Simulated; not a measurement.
```xyz
64
Lattice="9.0223 -0.0002 0.0000 -0.0002 9.0240 0.0000 0.0000 0.0000 9.0228" Properties=species:S:1:pos:R:3 pbc="T T T"
Ga     4.5158    -0.0085    -0.0014
Ga     6.7546     2.2580    -0.0089
Ga     6.7628    -0.0240     2.2490
Al    -0.0079    -0.0082     0.0010
Ga     2.2672     2.2564    -0.0038
Al     4.5218     4.5209     0.0002
Al     6.7550     6.7658     0.0086
Ga     2.2607     0.0001     2.2545
Ga     4.5054     2.2698     2.2630
Ga     6.7415     4.5341     2.2560
Ga     4.5151    -0.0017     4.5096
Ga     6.7488     2.2625     4.5171
Ga     6.7629    -0.0073     6.7733
Ga    -0.0090     4.5202    -0.0012
Ga     2.2666     6.7679     0.0048
Ga     0.0068     2.2517     2.2561
Ga     2.2803     4.5127     2.2633
Al     4.5254     6.7532     2.2555
Ga    -0.0013    -0.0016     4.5147
Al     2.2740     2.2649     4.5189
Al     4.5105     4.5134     4.5132
Al     6.7485     6.7610     4.5055
Ga     2.2581     0.0120     6.7687
Al     4.5064     2.2717     6.7601
Ga     6.7415     4.5204     6.7670
Ga    -0.0158     6.7732     2.2484
Ga    -0.0010     4.5136     4.5090
Ga     2.2740     6.7588     4.5034
Ga     0.0044     2.2489     6.7674
Ga     2.2810     4.4998     6.7601
Ga     4.5263     6.7534     6.7668
Ga    -0.0149     6.7738     6.7743
N      5.6334     1.1286     1.1383
N      7.8830     3.3910     1.1362
N      7.8807     1.1247     3.3839
N      1.1048     1.0951     1.0923
N      3.4180     3.4162     1.0943
N      5.6071     5.6731     1.0911
N      7.8890     7.8902     1.0623
N      3.3562     1.1572     3.4092
N      5.6075     3.4193     3.4117
N      7.8627     5.6708     3.4091
N      5.6096     1.1538     5.6773
N      7.8891     3.3858     5.6496
N      7.9222     1.0984     7.9210
N      1.1301     5.6362     1.1383
N      3.4203     7.8664     1.1659
N      1.1664     3.3576     3.4117
N      3.4539     5.6372     3.3841
N      5.6357     7.8355     3.3808
N      1.1598     1.1598     5.6057
N      3.4232     3.3592     5.6021
N      5.6336     5.6367     5.5746
N      7.8539     7.8660     5.6038
N      3.4222     1.1561     7.8655
N      5.5739     3.3882     7.8924
N      7.8497     5.6672     7.9252
N      1.1284     7.8899     3.3818
N      1.1350     5.6413     5.6475
N      3.3868     7.8916     5.6500
N      1.1288     3.3894     7.8934
N      3.4159     5.6103     7.9199
N      5.6670     7.8607     7.9227
N      1.1057     7.9273     7.9231
```

The mixing enthalpy is taken against the end members in the zinc blende type (which need not be the stable form of AlN and GaN), relaxed in the same cell and mesh.

Computed with PBE (plane waves to 420 eV, PAW). No spin–orbit coupling; PBE gaps are too small against experiment. Its k-point mesh 2×2×2 shifted by 0.5, 0.5, 0.5, Fermi–Dirac width 0.01 eV.

Problem. Give the composition and order of this alloy cell, and its volume, bond lengths, mixing enthalpy and gap.

Solution. A 64-atom cell of (Al,Ga)N started in the zinc blende structure, site fractions Al 0.250, Ga 0.750, short-range order -0.03 among the nearest mixed sites (0 is random, a negative value favours unlike neighbours), space group P1 at the end.
| Property | Result |
|---|---|
| volume per atom | 11.48 Å³ |
| Ga–N bonds (within 1.22 times the sum of covalent radii) | 1.968 Å on average, from 1.958 to 1.987 (96) |
| Al–N bonds (within 1.22 times the sum of covalent radii) | 1.912 Å on average, from 1.900 to 1.924 (32) |
| mixing enthalpy per site of the mixed sublattice | 4 meV |
| departure of the mean lattice parameter from Vegard's line | under 0.15 %, inside the noise of the relaxations |
| PBE gap over the mesh and listed points off it | 2.07 eV |
